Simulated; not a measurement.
Levels about the gap of amorphous Si₂₄O₄₈Ir (73 atoms in a cell of 1100 Å³, 2.47 g/cm³; zone centre alone, so wide bands show as single levels with stretches between that a denser mesh fills), at the geometry that PBE relaxed, where it gives 1.5 GPa on a denser mesh. The participation number counts the atoms over which a state spreads; weights are charges in smoothed Voronoi cells. The levels come from a single point, so bond lengths are those of that geometry. Method of the levels: PBE, scalar-relativistic without spin-orbit coupling. Sampling: the zone centre alone; Fermi-Dirac width 0.02 eV; collinear spin, started from a total moment of 1 μB (at the end a net moment of 1.0 μB, with unpaired spins of both signs, a broken-symmetry state; no other order was tried). In the spin-polarised cell the level spacing at the Fermi energy can part levels of unlike spin. At PBE the levels at both edges of the gap are localised (band-tail or defect states), and the nearest spread-out levels lie 5.6 eV apart at the zone centre.

The cell was made by melting and quenching with the CHGNet potential and then relaxed with DFT. O atoms were pushed apart under 1.9 Å during the dynamics, to hinder bonds among them. The hot cell started wider than the set density and was brought back towards it in steps. It is the lowest in DFT energy of 2 quenches. It is a model cell: composition and starting density were chosen by hand, and all elements were melted together. No dispersion term was used. Its density started from a set value of 2.47 and ended at 2.47 g/cm³. The simulated quench (nominally 320 K/ps over its main leg) is rapid and tends to freeze in more defects than a deposited or slowly cooled glass has. One small periodic cell is one sample of the glass; other quenches scatter about these values. The volume was held where the preparation left it, at a PBE pressure of 1.5 GPa. Stress components on the final sampling reach 2.1 GPa.

| E - E(highest filled), eV | filling | spin | participation number | largest on | weight Ir | weight O | weight Si |
|---|---|---|---|---|---|---|---|
| -1.23 | filled | up | 2.4 | Ir, 3 neighbours | 0.62 | 0.34 | 0.04 |
| -1.09 | filled | up | 1.3 | Ir, 3 neighbours | 0.88 | 0.10 | 0.02 |
| -0.62 | filled | up | 1.4 | Ir, 3 neighbours | 0.84 | 0.15 | 0.01 |
| -0.48 | filled | up | 2.4 | Ir, 3 neighbours | 0.60 | 0.36 | 0.03 |
| -0.42 | filled | dn | 1.3 | Ir, 3 neighbours | 0.88 | 0.09 | 0.03 |
| -0.19 | filled | dn | 1.3 | Ir, 3 neighbours | 0.89 | 0.10 | 0.01 |
| 0.00 | filled | dn | 2.5 | Si, 3 neighbours | 0.01 | 0.35 | 0.64 |
| 0.27 | empty | dn | 1.9 | Ir, 3 neighbours | 0.72 | 0.25 | 0.03 |
| 0.83 | empty | dn | 2.0 | Ir, 3 neighbours | 0.68 | 0.29 | 0.03 |
| 1.89 | empty | up | 2.9 | Si, 3 neighbours | 0.00 | 0.37 | 0.62 |
| 3.26 | empty | up | 9.2 | Ir, 3 neighbours | 0.25 | 0.44 | 0.31 |
| 3.33 | empty | dn | 27.5 | Ir, 3 neighbours | 0.14 | 0.58 | 0.28 |
| 3.54 | empty | up | 40.1 | Ir, 3 neighbours | 0.09 | 0.64 | 0.27 |
| 3.60 | empty | dn | 13.7 | Ir, 3 neighbours | 0.20 | 0.54 | 0.26 |

Most localised among these is the filled level at -0.19 eV, on a Ir atom, which has 3 neighbours (O 1.87 Å, O 1.94 Å, Si 2.42 Å).
